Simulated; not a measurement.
A structure of Bi2(Te,Se)3 alloy cell Bi18Se4Te23 (tetradymite start) off equilibrium:

```
CELL_PARAMETERS angstrom
     13.17889     0.00000     0.00000
     -6.58944    11.41325     0.00000
      0.00000    -2.53628    10.11605
ATOMIC_POSITIONS crystal
  Bi 0.13333 0.26667 0.20000
  Bi 0.13333 0.60000 0.20000
  Bi 0.13333 0.93333 0.20000
  Bi 0.46667 0.26667 0.20000
  Bi 0.46667 0.60000 0.20000
  Bi 0.46667 0.93333 0.20000
  Bi 0.80000 0.26667 0.20000
  Bi 0.80000 0.60000 0.20000
  Bi 0.80000 0.93333 0.20000
  Bi 0.20000 0.40000 0.80000
  Bi 0.20000 0.73333 0.80000
  Bi 0.20000 0.06667 0.80000
  Bi 0.53333 0.40000 0.80000
  Bi 0.53333 0.73333 0.80000
  Bi 0.53333 0.06667 0.80000
  Bi 0.86667 0.40000 0.80000
  Bi 0.86667 0.73333 0.80000
  Bi 0.86667 0.06667 0.80000
  Te 0.00000 0.00000 0.00000
  Te 0.00000 0.33333 0.00000
  Se 0.00000 0.66667 0.00000
  Te 0.33333 0.00000 0.00000
  Te 0.33333 0.33333 0.00000
  Te 0.33333 0.66667 0.00000
  Te 0.66667 0.00000 0.00000
  Te 0.66667 0.33333 0.00000
  Te 0.66667 0.66667 0.00000
  Te 0.07033 0.14067 0.63300
  Te 0.07033 0.47400 0.63300
  Te 0.07033 0.80733 0.63300
  Te 0.40367 0.14067 0.63300
  Te 0.40367 0.47400 0.63300
  Se 0.40367 0.80733 0.63300
  Te 0.73700 0.14067 0.63300
  Te 0.73700 0.47400 0.63300
  Se 0.73700 0.80733 0.63300
  Te 0.26300 0.52600 0.36700
  Se 0.26300 0.85933 0.36700
  Te 0.26300 0.19267 0.36700
  Te 0.59633 0.52600 0.36700
  Te 0.59633 0.85933 0.36700
  Te 0.59633 0.19267 0.36700
  Te 0.92967 0.52600 0.36700
  Te 0.92967 0.85933 0.36700
  Te 0.92967 0.19267 0.36700
```

Level of theory: PBE+D3(BJ) (plane waves to 420 eV, PAW). Scalar-relativistic, without spin–orbit coupling. Its k-point mesh 2×2×3, Fermi–Dirac width 0.01 eV.

Task: What forces act on the atoms (eV/Å, in the order given), and what is the pressure?

Result: 
| atom | Fx | Fy | Fz |
|---|---|---|---|
| Bi1 | 0.026 | 0.005 | -0.183 |
| Bi2 | -0.184 | 0.611 | 0.061 |
| Bi3 | 0.412 | -0.469 | -0.025 |
| Bi4 | 0.000 | -0.009 | -0.212 |
| Bi5 | 0.000 | 0.029 | -0.188 |
| Bi6 | -0.390 | -0.245 | 0.164 |
| Bi7 | -0.026 | -0.021 | -0.156 |
| Bi8 | 0.185 | 0.140 | -0.277 |
| Bi9 | -0.017 | -0.038 | -0.143 |
| Bi10 | 0.032 | 0.006 | 0.164 |
| Bi11 | 0.198 | 0.170 | 0.019 |
| Bi12 | 0.043 | -0.018 | 0.188 |
| Bi13 | -0.014 | -0.039 | 0.156 |
| Bi14 | -0.034 | 0.449 | -0.445 |
| Bi15 | -0.064 | -0.469 | -0.115 |
| Bi16 | -0.017 | 0.243 | 0.328 |
| Bi17 | -0.166 | 0.136 | 0.012 |
| Bi18 | 0.019 | -0.464 | -0.191 |
| Te19 | 0.062 | -0.038 | 0.062 |
| Te20 | 0.002 | -0.011 | -0.009 |
| Se21 | -0.002 | 0.076 | -0.174 |
| Te22 | 0.006 | 0.001 | -0.031 |
| Te23 | -0.006 | 0.000 | -0.004 |
| Te24 | 0.084 | 0.045 | -0.097 |
| Te25 | -0.069 | -0.041 | 0.072 |
| Te26 | 0.004 | -0.096 | -0.088 |
| Te27 | -0.084 | 0.053 | -0.079 |
| Te28 | -0.039 | -0.004 | -0.231 |
| Te29 | -0.011 | 0.004 | -0.233 |
| Te30 | 0.037 | -0.001 | -0.245 |
| Te31 | 0.016 | -0.045 | -0.274 |
| Te32 | -0.002 | 0.023 | -0.216 |
| Se33 | -0.063 | -0.041 | 0.846 |
| Te34 | 0.022 | 0.064 | -0.191 |
| Te35 | 0.013 | 0.015 | -0.232 |
| Se36 | 0.063 | -0.023 | 0.846 |
| Te37 | -0.090 | 0.087 | 0.230 |
| Se38 | 0.004 | -0.029 | -0.817 |
| Te39 | -0.012 | -0.077 | 0.211 |
| Te40 | 0.072 | 0.088 | 0.252 |
| Te41 | -0.006 | -0.042 | 0.295 |
| Te42 | 0.013 | -0.003 | 0.234 |
| Te43 | 0.016 | 0.011 | 0.208 |
| Te44 | -0.036 | -0.036 | 0.249 |
| Te45 | -0.001 | 0.006 | 0.255 |

Pressure: -0.84 GPa.
